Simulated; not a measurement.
YN under load (space group Fm-3m), r2SCAN, rigid bands. Condition of this run: hydrostatic pressure of -6 GPa (compression positive) (the target of the relaxation). Band gap 0.60 eV, N_c = 1.34e19 cm⁻³ and N_v = 3.86e19 cm⁻³ at 300 K, conductivity masses of 0.233 mₑ (electrons) and 0.522 mₑ (holes). Take k_BT = 0.02585 eV.

Question: What thermal injection velocity √(2k_BT/πm) limits a ballistic channel?

Answer: 1.11e7 cm/s for electrons and 7.45e6 cm/s for holes, a ratio of √(m_h/m_e) = 1.50, for dilute carriers.

Question: A film of it is 8 nm thick. Estimate the confinement energies in an infinite well.

Answer: ħ²π²/(2m t²) = 0.376 eV·nm²/(m/mₑ × t²) gives 25.2 meV for electrons and 11.3 meV for holes, so the gap would widen to about 0.64 eV. Finite barriers and nonparabolic bands lower this, and with several valleys or bands the heaviest mass along the normal sets the lowest level, not this average.

Question: What built-in voltage has an abrupt junction with N_A = 1e16 and N_D = 1e18 cm⁻³, all dopants ionised?

Answer: V_bi = E_g/e − (k_BT/e) ln(N_c N_v/(N_A N_D)) = 0.60 − 0.02585 × 10.85 = 0.32 V, for the computed gap.

Rigid bands with the computed gap; masses take one relaxation time for all states. Spin-orbit coupling is left out; where it splits the top of the valence band, N_v and the p-type Seebeck coefficient come out somewhat high without it. Geometry: cell and atoms relaxed with PBEsol.
